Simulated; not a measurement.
The parent structure is HfN in the rock salt structure (space group Fm-3m, No. 225; a = 4.548 Å; relaxed with 0.1 eV smearing). Axes: x, y, z lie along the cube axes.

(Cell as relaxed with PBE.)

Levels (PAW): PBE (420 eV, without spin-orbit coupling); r2SCAN (500 eV, no spin-orbit coupling).

Each level relaxes its own structure.

```json
[
 {"base": "volume per atom", "PBE": "11.76 Å³", "r2SCAN": "11.59 Å³"},
 {"base": "lattice parameter a", "PBE": "4.548 Å", "r2SCAN": "4.526 Å"},
 {"base": "band gap", "PBE": "zero", "r2SCAN": "zero"}
]
```

Modification: the cell is compressed by 4.11 % along y with no lateral relaxation; the atoms relax in the strained cell.

```csv
quantity,PBE,r2SCAN
energy relative to the base (free energy F),+42 meV/atom,?
"pressure (mean of the normal stresses, compression positive)",13.3 GPa,?
shortest interatomic distance,2.181 Å,?
```

Given the PBE results, estimate those of r2SCAN.


- energy relative to the base (free energy F), r2SCAN: +44 meV/atom
- pressure (mean of the normal stresses, compression positive), r2SCAN: 14.2 GPa
- shortest interatomic distance, r2SCAN: 2.170 Å

PBE's energy relative to the base lies 2.0 meV/atom below r2SCAN's; PBE's pressure lies 0.9 GPa below r2SCAN's; PBE's shortest interatomic distance lies 0.011 Å above r2SCAN's (0.5 %). Neither level is exact; r2SCAN is the comparison here, not a measurement.

No phonon test of stability was made. The final runs are not spin-polarised. An odd electron count without spin: HfN.
